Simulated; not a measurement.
Results of r²SCAN (plane waves, PAW) for ZrO2 (model structure, started from the cotunnite type, Pnma, No. 62, 12 atoms in the cell).

Run with plane-wave cutoff 560 eV, 6×10×6 k mesh (along the axes of the cell as run), Fermi–Dirac smearing 0.01 eV, scalar-relativistic PAW data made under PBE.

Cell (relaxed at this level):

```yaml
crystal:
  lattice:
    - [5.57666, 0.00000, 0.00000]
    - [0.00000, 3.34962, 0.00000]
    - [0.00000, 0.00000, 6.49721]
  atoms:
    - { symbol: Zr, position: [0.75219, 0.25000, 0.60861] }
    - { symbol: Zr, position: [0.25219, 0.25000, 0.89139] }
    - { symbol: Zr, position: [0.24781, 0.75000, 0.39139] }
    - { symbol: Zr, position: [0.74781, 0.75000, 0.10861] }
    - { symbol: O, position: [0.63943, 0.25000, 0.92430] }
    - { symbol: O, position: [0.13943, 0.25000, 0.57570] }
    - { symbol: O, position: [0.36057, 0.75000, 0.07570] }
    - { symbol: O, position: [0.86057, 0.75000, 0.42430] }
    - { symbol: O, position: [0.52340, 0.25000, 0.33988] }
    - { symbol: O, position: [0.02340, 0.25000, 0.16012] }
    - { symbol: O, position: [0.47660, 0.75000, 0.66012] }
    - { symbol: O, position: [0.97660, 0.75000, 0.83988] }
```

### Question
What does this level give for the band gap?

### Answer

- band gap: 3.45 eV (on the SCF k mesh)

Note: the relaxation could raise the start's symmetry but not lower it, so the cell can be a saddle point.

Spin–orbit coupling is not included.

It cost roughly 19 core-minutes of CPU time.

A model structure was made by putting elements into a prototype or built by hand; it is no filed structure, need not be a known phase, and can be a saddle point held by its symmetry.
